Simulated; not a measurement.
We look at the energy of the reaction as written. Reaction: 2 Se (P3₁21) + W (bcc) → cell A. Negative: the products are lower in energy.

Cell A: a layer of WSe2 (P6₃/mmc), 3 atoms, hexagonal cell of 3.28 Å (9.3 Å²), symmetry P-6m2 within 0.02 Å, 3.4 Å thick under 16 Å of vacuum, in-plane vectors held at the crystal's; planes from bottom to top: Se | W | Se; all atoms within 0.5 Å of the crystal's sites, in a cell too small to show a reconstruction; spin state with PBE: run without spin, k-point mesh 10×10×1.
```xyz
3
Lattice="3.2791 0.0000 0.0000 -1.6395 2.8398 0.0000 0.0000 0.0000 18.9435" Properties=species:S:1:pos:R:3 pbc="T T T"
W      1.6395     0.9466     9.4718
Se     0.0000     1.8932     7.7847
Se     0.0000     1.8932    11.1588
```

Reference: Se (P3₁21), 3 atoms in the cell, k-point mesh 12×12×8 on the run's own vectors. Conventional cell: a = 4.066 Å, b = 4.066 Å, c = 5.130 Å, α = 90.00°, β = 90.00°, γ = 120.00°.

Reference: W (bcc, Im-3m), 1 atom in the cell; spin state with PBE: run without spin, k-point mesh 26×26×26 on the run's own vectors. Conventional cell: a = 3.159 Å, b = 3.159 Å, c = 3.159 Å, α = 90.00°, β = 90.00°, γ = 90.00°.

Computed with an electronic-structure code (plane waves, PAW), its PAW set soft_1, cutoff 420 eV, 500 eV for r2SCAN. The structures are at rest with PBE+D3(BJ), within the held lattices; other levels are single points on them. HSE06 runs on coarser k-point meshes, mended by the PBE difference between the two meshes. Some cells are metallic or hold partly filled levels, where a hybrid on a coarse mesh is less sure. Neutral cells; Fermi-Dirac smearing of at most 0.10 eV in the solids, energies taken to zero width. The lattices are those relaxed with PBE+D3(BJ), so at other levels the solids can be strained, which adds to the spread. A dispersion term (D3(BJ), or D4 for r2SCAN) was computed beside these levels and is taken off wherever the name lacks it. Nuclei at rest; no vibrational terms. The runs are scalar-relativistic, without spin-orbit coupling. The d electrons get no Hubbard U.

Predict the value from r2SCAN+D4.

-1.70 eV, for 2 Se (P3₁21) + W (bcc) → cell A.

What do the other levels give, and how wide is the spread?


| Functional | value (eV) | less r2SCAN+D4 |
|---|---|---|
| PBE | -1.73 | -0.03 |
| PBE+D3(BJ) | -1.33 | 0.37 |
| r2SCAN | -1.86 | -0.16 |
| HSE06 | -2.03 | -0.33 |

The levels shown span 0.70 eV, from HSE06 (-2.03) to PBE+D3(BJ) (-1.33).

The program is a code for electronic structure.
